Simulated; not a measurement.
The parent structure is HfC in the rock salt structure (space group Fm-3m, No. 225; a = 4.6514 Å; relaxed with 0.1 eV smearing).

Computed with PBE (PAW; 420 eV plane waves; no spin-orbit coupling).

For the base:

- Pressure: 0.0 GPa
- Band gap: zero

Now apply this change: every lattice vector is shortened by 0.45 %, atoms relaxed at fixed cell.

Estimate the effect on the energy relative to the base, pressure and band gap.

The energy rises by 1.7 meV/atom; the pressure goes from zero to 3.3 GPa; the band gap stays zero.

No symmetry-breaking start was tried, so stability is untested.
